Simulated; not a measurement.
```xyz
19
Lattice="21.0000 0.0000 0.0000 0.0000 18.5000 0.0000 0.0000 0.0000 2.4305" Properties=species:S:1:pos:R:3 pbc="T T T"
Ni     5.6727     9.2500     0.0000
Ni     6.8002     7.4608     1.2153
Ni     6.8002    11.0392     1.2153
Ni     8.0614     5.7802     0.0000
Ni     8.0349     9.2500     0.0000
Ni     8.0614    12.7198     0.0000
Ni     9.2756     7.4715     1.2153
Ni     9.2756    11.0285     1.2153
Ni    10.5000     5.7221     0.0000
Ni    10.5000     9.2500     0.0000
Ni    10.5000    12.7779     0.0000
Ni    11.7244     7.4715     1.2153
Ni    11.7244    11.0285     1.2153
Ni    12.9386     5.7802     2.4305
Ni    12.9651     9.2500     2.4305
Ni    12.9386    12.7198     2.4305
Ni    14.1998     7.4608     1.2153
Ni    14.1998    11.0392     1.2153
Ni    15.3273     9.2500     2.4305
```

These are PBE (plane waves to 420 eV, PAW) values and carry that method's errors. Mesh 1×1×26. Collinear spin, started with parallel moments, and moments remain. One-dimensional cell, images about 11 Å apart. A model structure. It keeps the symmetry and period of its start, so it need not be a minimum against all distortions. No Hubbard term is applied. Fermi–Dirac width 0.05 eV. Buckling under compression is shut out by symmetry and the short period.

Question: Say what this body is, and give its properties.

Answer: Bare Ni wire along [110], 19 atoms a period. An idealised model, cut from the bulk lattice.
| Property | Value |
|---|---|
| largest distance between nuclei across the axis | 9.65 Å |
| energy over the bulk Ni | +596 meV/atom |
| net spin moment | 13.52 μB a period |
| PBE gap | none (under 0.01 eV) |
| work function (PBE) | 4.74 eV |
| axial stiffness dF/dε | 259 nN |
